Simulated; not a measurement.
**Refining one setting for a (111) slab of KNbO3 (cut from a parent of space group no. 99; 15 atoms in the cell)**

```yaml
crystal:
  lattice:
    - [5.59007, 0.00000, 0.00000]
    - [2.79503, 4.91972, 0.00000]
    - [0.00000, 0.00000, 17.93900]
  atoms:
    - { symbol: K, position: [0.27978, 0.33901, 0.33815] }
    - { symbol: K, position: [0.94116, 0.01624, 0.46833] }
    - { symbol: K, position: [0.60255, 0.69347, 0.59849] }
    - { symbol: Nb, position: [0.60540, 0.68776, 0.40518] }
    - { symbol: Nb, position: [0.26678, 0.36499, 0.53536] }
    - { symbol: Nb, position: [0.92817, 0.04222, 0.66553] }
    - { symbol: O, position: [0.78852, 0.82153, 0.33479] }
    - { symbol: O, position: [0.28852, 0.82153, 0.33479] }
    - { symbol: O, position: [0.78936, 0.31984, 0.33447] }
    - { symbol: O, position: [0.44990, 0.49876, 0.46497] }
    - { symbol: O, position: [0.94990, 0.49876, 0.46497] }
    - { symbol: O, position: [0.45074, 0.99707, 0.46464] }
    - { symbol: O, position: [0.11129, 0.17599, 0.59514] }
    - { symbol: O, position: [0.61129, 0.17599, 0.59514] }
    - { symbol: O, position: [0.11213, 0.67430, 0.59482] }
```

Method of the run: PBE, PAW files (plane waves).

The starting cell comes from a database of computed structures (which also holds hypothetical and non-ambient phases and stackings), without a prior relaxation at this level. The slab is cut from that crystal, and its faces are unrelaxed. Its lattice was rescaled in the plane by a random factor within 2.5 % of one. Spin polarisation is off. In the base run, forces exceed 1 eV/Å.

Held fixed: kpoints.mp_grid.grid = 3 3 1; hamiltonian.xc = pbe; hamiltonian.pseudopotentials = {kind: paw} (the program's default PAW files); scf.occupations.method = cold; scf.occupations.width = 0.1 eV; efield.axis = 3; efield.dipole_correction = true.

One setting was refined from run 1 to run 12; energies are per atom, relative to the last run.

| run | ΔF (meV/atom) | largest force (eV/Å) | plane waves | iterations |
|---|---|---|---|---|
| 1 | 8385.7 | 7.343 | 2445 | 27 |
| 2 | 2831.9 | 6.881 | 3427 | 31 |
| 3 | 929.5 | 6.973 | 4421 | 36 |
| 4 | 243.7 | 6.747 | 5661 | 29 |
| 5 | 65.0 | 6.689 | 6915 | 31 |
| 6 | 12.1 | 6.684 | 8239 | 32 |
| 7 | 2.4 | 6.683 | 9671 | 29 |
| 8 | 0.66 | 6.683 | 11943 | 36 |
| 9 | 0.49 | 6.683 | 14289 | 34 |
| 10 | 0.23 | 6.683 | 17783 | 37 |
| 11 | 0.15 | 6.684 | 22391 | 32 |
| 12 | 0.00 | 6.684 | 27259 | 33 |

### Question
Which keyword was swept?

### Answer
The wavefunction cutoff, basis.ecutwfc, which sets the number of plane waves in a fixed cell. It was swept over 170 eV, 210 eV, 250 eV, 295 eV, 335 eV, 380 eV, 420 eV, 485 eV, 545 eV, 630 eV, 735 eV, 840 eV.

Keys are those of the program.
